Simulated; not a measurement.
SrO under load (space group I4/mmm), PBE, rigid bands. Condition of this run: biaxial stress in (001) of -1.8 GPa (compression positive) (the target of the relaxation). Band gap 3.25 eV, N_c = 1.48e19 cm⁻³ and N_v = 1.16e20 cm⁻³ at 300 K, conductivity masses along z (a = (0.00, 2.58, 2.55) Å; b = (2.58, 0.00, 2.55) Å; c = (2.58, 2.58, 0.00) Å) of 0.851 mₑ (electrons) and 0.567 mₑ (holes). Take k_BT = 0.02585 eV.

**Question.** A film of it is 3 nm thick, with its normal along the direction named. Estimate the confinement energies in an infinite well.

**Answer.** ħ²π²/(2m t²) = 0.376 eV·nm²/(m/mₑ × t²) gives 49.1 meV for electrons and 73.7 meV for holes, so the gap would widen to about 3.37 eV. Finite barriers and nonparabolic bands lower this, and with several valleys or bands the heaviest mass along the normal sets the lowest level, not this average.

**Question.** What thermal injection velocity √(2k_BT/πm) limits a ballistic channel along the direction named?

**Answer.** 5.83e6 cm/s for electrons and 7.15e6 cm/s for holes, a ratio of √(m_h/m_e) = 0.816, for dilute carriers.

**Question.** Find the intrinsic carrier density and the intrinsic Fermi level.

**Answer.** n_i = √(N_c N_v) exp(−E_g/2k_BT) = 4.14e19 × exp(−62.86) = 2.1e-8 cm⁻³. The level lies (k_BT/2) ln(N_v/N_c) = 27 meV from mid-gap (positive towards the conduction band). Each 0.1 eV added to the gap lowers n_i by a factor of 6.9.

Rigid bands with the computed gap; masses take one relaxation time for all states. Spin-orbit coupling is left out; where it splits the top of the valence band, N_v and the p-type Seebeck coefficient come out somewhat high without it. Geometry: cell and atoms relaxed with PBEsol.
